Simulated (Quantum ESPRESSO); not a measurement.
Output of a Quantum ESPRESSO run (abridged):

```
     G-vector sticks info
     --------------------
     sticks:   dense  smooth     PW     G-vecs:    dense   smooth      PW
     Sum        1075     867    265                35363    25431    4225

     bravais-lattice index     =            8
     lattice parameter (alat)  =       6.6694  a.u.
     unit-cell volume          =     742.0719 (a.u.)^3
     number of atoms/cell      =            4
     number of atomic types    =            2
     number of electrons       =        40.00
     number of Kohn-Sham states=           24
     kinetic-energy cutoff     =      40.0000  Ry
     charge density cutoff     =     200.0000  Ry
     scf convergence threshold =      1.0E-10
     mixing beta               =       0.7000
     number of iterations used =            8  plain     mixing
     Exchange-correlation=  SLA  PZ   NOGX NOGC
                           (   1   1   0   0   0   0   0)

     crystal axes: (cart. coord. in units of alat)
               a(1) = (   1.000000   0.000000   0.000000 )
               a(2) = (   0.000000   1.522796   0.000000 )
               a(3) = (   0.000000   0.000000   1.642680 )

     reciprocal axes: (cart. coord. in units 2 pi/alat)
               b(1) = (  1.000000  0.000000  0.000000 )
               b(2) = (  0.000000  0.656687  0.000000 )
               b(3) = (  0.000000  0.000000  0.608761 )

     ./ca_lda_v1.uspp.F.UPF
     Pseudo is Ultrasoft + core correction, Zval = 10.0
     Using radial grid of  845 points,  6 beta functions with:
     Q(r) pseudized with  8 coefficients,  rinner =    1.500   1.500   1.500
                                                       1.500   1.500

     ./mg_lda_v1.4.uspp.F.UPF
     Pseudo is Ultrasoft, Zval = 10.0
     Using radial grid of  821 points,  7 beta functions with:
     Q(r) pseudized with  8 coefficients,  rinner =    1.200   1.200   1.200
                                                       1.200   1.200

     atomic species   valence    mass     pseudopotential
     Ca               10.00    40.07800     Ca( 1.00)
     Mg               10.00    24.30500     Mg( 1.00)

      4 Sym. Ops. (no inversion) found

   Cartesian axes

     site n.     atom                  positions (alat units)
         1        Ca     tau(   1) = (   0.0000000   0.0000000   0.2848407  )
         2        Mg     tau(   2) = (   0.5000000   0.0000000   1.0893102  )
         3        Mg     tau(   3) = (   0.5000000   0.7613982   0.5650982  )
         4        Mg     tau(   4) = (   0.0000000   0.7613982   1.3461103  )

     number of k points=    36  Marzari-Vanderbilt smearing, width (Ry)=  0.0073
                       cart. coord. in units 2pi/alat
        k(    1) = (   0.0000000   0.0000000   0.0000000), wk =   0.0208333
        k(    2) = (   0.0000000   0.0000000   0.1521904), wk =   0.0416667
        k(    3) = (   0.0000000   0.0000000  -0.3043807), wk =   0.0208333
   [... 33 lines left out ...]

     Dense  grid:    35363 G-vectors     FFT dimensions: (  32,  45,  50)

     Smooth grid:    25431 G-vectors     FFT dimensions: (  27,  45,  45)

     Initial potential from superposition of free atoms

     starting charge      39.0947, renormalised to      40.0000

     Self-consistent Calculation

     iteration #  1     ecut=    40.00 Ry     beta= 0.70
     Davidson diagonalization with overlap
     ethr =  1.00E-02,  avg # of iterations =  5.2

     Threshold (ethr) on eigenvalues was too large:
     Diagonalizing with lowered threshold

     Davidson diagonalization with overlap
     ethr =  7.80E-04,  avg # of iterations =  1.8

     total energy              =    -450.01606512 Ry
     estimated scf accuracy    <       0.29784053 Ry

     iteration #  2     ecut=    40.00 Ry     beta= 0.70
     Davidson diagonalization with overlap
     ethr =  7.45E-04,  avg # of iterations =  2.1

     total energy              =    -450.07686157 Ry
     estimated scf accuracy    <       0.03107225 Ry

     iteration #  3     ecut=    40.00 Ry     beta= 0.70
     Davidson diagonalization with overlap
     ethr =  7.77E-05,  avg # of iterations =  4.1

     total energy              =    -450.08400589 Ry
     estimated scf accuracy    <       0.01853645 Ry

   [... 6 blocks of this kind left out ...]

     iteration # 10     ecut=    40.00 Ry     beta= 0.70
     Davidson diagonalization with overlap
     ethr =  2.39E-12,  avg # of iterations =  4.7

     total energy              =    -450.08831439 Ry
     estimated scf accuracy    <          3.3E-10 Ry

     iteration # 11     ecut=    40.00 Ry     beta= 0.70
     Davidson diagonalization with overlap
     ethr =  8.30E-13,  avg # of iterations =  2.7

     End of self-consistent calculation

          k = 0.0000 0.0000 0.0000 (  3175 PWs)   bands (ev):

   -70.5047 -70.2763 -70.2271 -37.9360 -37.9347 -37.9325 -37.7134 -37.7085
   -37.7048 -37.6622 -37.6596 -37.6561 -36.0128 -17.2916 -17.2843 -17.1809
    -0.9140   3.0820   3.6432   4.1698   4.3541   6.2642   6.5721   8.6934

          k = 0.0000 0.0000 0.1522 (  3192 PWs)   bands (ev):

   -70.5047 -70.2763 -70.2271 -37.9359 -37.9346 -37.9325 -37.7135 -37.7085
   -37.7048 -37.6622 -37.6596 -37.6561 -36.0127 -17.2916 -17.2851 -17.1809
    -0.6327   1.6802   4.2232   4.2324   5.5713   6.0061   6.2172   8.3394

   [... 34 blocks of this kind left out ...]

     the Fermi energy is     4.9587 ev

!    total energy              =    -450.08831439 Ry
     estimated scf accuracy    <          5.0E-12 Ry
     smearing contrib. (-TS)   =      -0.00004329 Ry
     internal energy E=F+TS    =    -450.08827110 Ry

     The total energy is F=E-TS. E is the sum of the following terms:
     one-electron contribution =    -359.93882303 Ry
     hartree contribution      =     172.89459708 Ry
     xc contribution           =     -60.79177505 Ry
     ewald contribution        =    -202.25227011 Ry

     convergence has been achieved in  11 iterations

     Forces acting on atoms (cartesian axes, Ry/au):

     atom    1 type  1   force =     0.00000000    0.00000000   -0.00044017
     atom    2 type  2   force =     0.00000000    0.00000000    0.00251084
     atom    3 type  2   force =     0.00000000    0.00000000   -0.00084077
     atom    4 type  2   force =     0.00000000    0.00000000   -0.00122991

     Total force =     0.002953     Total SCF correction =     0.000010

          total   stress  (Ry/bohr**3)                   (kbar)     P=      -19.66
  -0.00013172   0.00000000   0.00000000          -19.38        0.00        0.00
   0.00000000  -0.00013170   0.00000000            0.00      -19.37        0.00
   0.00000000   0.00000000  -0.00013756            0.00        0.00      -20.24

   JOB DONE.
```

Problem. What input produced this log?

Solution. Other spellings and defaults could give the same log, and not every line can be read from it. The input that was run (DFT, LDA (PZ), plane waves, GBRV 1.5 ultrasoft (LDA) pseudopotentials):

```fortran
&CONTROL
  calculation = 'scf'
  outdir = './tmp/'
  pseudo_dir = './'
  tprnfor = .true.
  tstress = .true.
/
&SYSTEM
  ibrav = 8
  celldm(1) = 6.66935372
  celldm(2) = 1.5227964990
  celldm(3) = 1.6426796476
  nat = 4
  ntyp = 2
  ecutwfc = 40
  ecutrho = 200
  occupations = 'smearing'
  smearing = 'cold'
  degauss = 0.0073499
/
&ELECTRONS
  conv_thr = 1.0d-10
/
ATOMIC_SPECIES
Ca    40.0780  ca_lda_v1.uspp.F.UPF
Mg    24.3050  mg_lda_v1.4.uspp.F.UPF
ATOMIC_POSITIONS {crystal}
Ca    0.00000000    0.00000000    0.17340000
Mg    0.50000000    0.00000000    0.66313000
Mg    0.50000000    0.50000000    0.34401000
Mg    0.00000000    0.50000000    0.81946000
K_POINTS {automatic}
6 4 4  0 0 0
```

The starting cell comes from a database of computed structures (which also holds hypothetical and non-ambient phases and stackings), without a prior relaxation at this level.
